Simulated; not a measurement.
## Response to strain in SnTe

Consider SnTe in the rock salt structure (space group Fm-3m, No. 225; a = 6.4093 Å). Axes: x, y, z lie along the cube axes.

Strains are applied to the cell and any free atomic positions relax.

All numbers come from PBE, no spin-orbit coupling.

Notes on the quantities. pressure: mean of the normal stresses, compression positive; energy relative to the base: free energy F.

```json
[
 {"variant": "base", "pressure": "0.0 GPa", "band gap": "0.05 eV", "energy relative to the base": "0 meV/atom", "shortest interatomic distance": "320.5 pm"},
 {"variant": "uniaxial strain ε_zz = −2.00 %", "pressure": "0.9 GPa", "band gap": "zero", "energy relative to the base": "+5.2 meV/atom", "shortest interatomic distance": "314.1 pm"},
 {"variant": "uniaxial strain ε_zz = −1.50 %", "pressure": "0.7 GPa", "band gap": "zero", "energy relative to the base": "+2.8 meV/atom", "shortest interatomic distance": "315.7 pm"},
 {"variant": "uniaxial strain ε_zz = −1.00 %", "pressure": "0.4 GPa", "band gap": "zero", "energy relative to the base": "+1.2 meV/atom", "shortest interatomic distance": "317.3 pm"},
 {"variant": "uniaxial strain ε_zz = −0.50 %", "pressure": "0.2 GPa", "band gap": "zero", "energy relative to the base": "+0.3 meV/atom", "shortest interatomic distance": "318.9 pm"},
 {"variant": "uniaxial strain ε_zz = +0.50 %", "pressure": "-0.19 GPa", "band gap": "0.06 eV", "energy relative to the base": "+0.3 meV/atom", "shortest interatomic distance": "320.5 pm"},
 {"variant": "uniaxial strain ε_zz = +1.00 %", "pressure": "-0.38 GPa", "band gap": "0.07 eV", "energy relative to the base": "+1.1 meV/atom", "shortest interatomic distance": "320.5 pm"},
 {"variant": "uniaxial strain ε_zz = +1.50 %", "pressure": "-0.55 GPa", "band gap": "0.08 eV", "energy relative to the base": "?", "shortest interatomic distance": "320.5 pm"},
 {"variant": "uniaxial strain ε_zz = +2.00 %", "pressure": "?", "band gap": "0.09 eV", "energy relative to the base": "+4.3 meV/atom", "shortest interatomic distance": "320.5 pm"},
 {"variant": "uniaxial strain ε_zz = +2.50 %", "pressure": "-0.87 GPa", "band gap": "0.09 eV", "energy relative to the base": "+6.6 meV/atom", "shortest interatomic distance": "320.5 pm"}
]
```

### Question
Some entries are withheld; estimate them.

### Answer

- uniaxial strain ε_zz = +1.50 %, energy relative to the base: +2.5 meV/atom
- uniaxial strain ε_zz = +2.00 %, pressure: -0.72 GPa

With Te present, leaving out spin-orbit coupling can change the band edges. No phonon test of stability was made. The final runs are not spin-polarised. Gaps under 0.05 eV, about the width of the smearing, are given as zero. A zero or small gap of SnTe can be the functional's error rather than a property of the material.
